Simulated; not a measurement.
Starting structure for the (21-31) surface of MoP in its 1x1 cell (cut with top plane Mo + P, bottom plane Mo + P), outermost plane spacing 0.17 Å in the ideal cut.

```xyz
22
Lattice="4.5505 0.0000 0.0000 1.2249 6.3428 0.0000 0.0000 0.0000 26.5000" Properties=species:S:1:pos:R:3 pbc="T T T"
P      3.5002     5.9284     8.1305
Mo     2.3102     2.0399     8.2984
P      4.5854     1.6256     9.1377
Mo     4.6203     4.0798     9.3055
P      2.3451     3.6655    10.1448
Mo     2.3800     6.1197    10.3126
P      4.6553     5.7054    11.1519
Mo     3.4652     1.8168    11.3197
P      1.1900     1.4025    12.1590
Mo     1.2249     3.8567    12.3268
P      3.5002     3.4424    13.1661
Mo     3.5351     5.8966    13.3339
P      1.2599     5.4823    14.1732
Mo     4.6203     1.5938    14.3410
P      2.3451     1.1794    15.1803
Mo     2.3800     3.6337    15.3481
P      4.6553     3.2193    16.1874
Mo     4.6902     5.6736    16.3552
P      2.4149     5.2592    17.1945
Mo     1.2249     1.3707    17.3623
P      3.5002     0.9563    18.2016
Mo     3.5351     3.4106    18.3695
```

Calculation: PBE (plane waves to 420 eV, PAW).

Model: 22-atom slab, Mo11P11, 10.2 Å thick at the start (thin: gaps and levels are the slab's own), 9x6x1 mesh, Fermi-Dirac 0.1 eV, dipole correction, all atoms relaxed; no symmetry held; no spin, no spin-orbit, no U.

Q: Which atoms move most when this structure relaxes, how far, and what energy is gained?

A: the energy falls by 1.13 eV. Moves over a fifth of the largest (Å, atoms counted from 1):

```
atom     Δx     Δy     Δz
----  -----  -----  -----
P1     0.48   0.04   0.06
Mo22  -0.13  -0.09  -0.25
Mo2   -0.02  -0.14   0.23
P19   -0.11   0.00   0.13
P3    -0.03  -0.05  -0.11
Mo4   -0.02  -0.02   0.12
Mo20  -0.01   0.01  -0.11
```

Path of the relaxation:

| step | E − E_final (eV) | largest force component (eV/Å) |
|---|---|---|
| 1 | 1.130 | 2.572 |
| 2 | 0.230 | 0.487 |
| 3 | 0.084 | 0.357 |
| 4 | 0.046 | 0.445 |
| 6 | 0.007 | 0.108 |
| 7 | 0.000 | 0.035 |
| 8 | 0.000 | 0.020 |
| 9 | 0.000 | 0.013 |
